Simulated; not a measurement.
1T (CdI2-type) PtTe2 was calculated with r²SCAN (PAW).

Numerical settings: plane-wave cutoff 560 eV, 18×18×12 k mesh (along the axes of the cell as run), Fermi–Dirac smearing 0.05 eV, scalar-relativistic PAW data made under PBE.

Energies at three volumes about the minimum:

| V (Å³/atom) | E − E_lowest (meV/atom) |
|---|---|
| 25.512 | 0.89 |
| 26.032 | 0.00 |
| 26.553 | 0.62 |

Task: Fit a parabola by hand: where is the minimum, and what is the bulk modulus?

Result: Slopes: (0.00 − 0.89)/(26.032 − 25.512) = -1.712 and (0.62 − 0.00)/(26.553 − 26.032) = 1.190 meV/Å³. Curvature E″ = 2 × (1.190 − (-1.712))/(26.553 − 25.512) = 5.575 meV/Å⁶. From the middle of the first interval, the slope vanishes at V0 = 25.7720 − (-1.712)/5.575 = 26.079 Å³/atom. B = V0 E″ = 26.079 × 5.575 meV/Å³ × 0.1602 GPa per meV/Å³ = 23.3 GPa. The full Birch–Murnaghan fit to all volumes gives V0 = 26.044 Å³/atom and B0 = 22.8 GPa.

Shape and atoms are relaxed at each volume.

Note: for a layered or molecular solid the relaxed cell lies over 5 % above the published volume, where the minimum can be shallow; the cell comes from a level without a dispersion term, which matters for the spacing of layers, chains or molecules; the bulk modulus comes from volumes at which shape and atoms were relaxed.
